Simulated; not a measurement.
## GaN: response to strain

Start from GaN in the zinc blende structure (space group F-43m, No. 216; a = 4.549 Å). Axes: x, y, z lie along the cube axes.

Strains are applied to the cell and any free atomic positions relax.

Calculations: unnamed code, PBE, PAW, cutoff 420 eV, no SOC.

Notes on the quantities. pressure: mean of the normal stresses, compression positive; energy relative to the base: free energy F.

| change | shortest interatomic distance | pressure | energy relative to the base | band gap |
|---|---|---|---|---|
| base | 1.970 Å | 0.00 GPa | 0 meV/atom | 1.54 eV |
| uniaxial strain ε_zz = −3.00 % | 1.950 Å | 5.54 GPa | +8.5 meV/atom | 1.64 eV |
| uniaxial strain ε_zz = −2.50 % | 1.953 Å | 4.57 GPa | +5.9 meV/atom | 1.63 eV |
| uniaxial strain ε_zz = −2.00 % | 1.957 Å | 3.61 GPa | +3.8 meV/atom | 1.61 eV |
| uniaxial strain ε_zz = −1.50 % | 1.960 Å | 2.68 GPa | +2.1 meV/atom | 1.59 eV |
| uniaxial strain ε_zz = −1.00 % | 1.963 Å | 1.77 GPa | +0.9 meV/atom | 1.57 eV |
| uniaxial strain ε_zz = −0.50 % | 1.966 Å | 0.87 GPa | +0.2 meV/atom | 1.56 eV |
| uniaxial strain ε_zz = +0.50 % | 1.973 Å | -0.85 GPa | +0.2 meV/atom | 1.50 eV |
| uniaxial strain ε_zz = +2.00 % | 1.983 Å | -3.28 GPa | +3.7 meV/atom | 1.38 eV |
| uniaxial strain ε_zz = +2.50 % | 1.986 Å | -4.05 GPa | +5.7 meV/atom | 1.34 eV |

Stability against distortions was not tested. This is not the structure that GaN has at room temperature and ambient pressure.
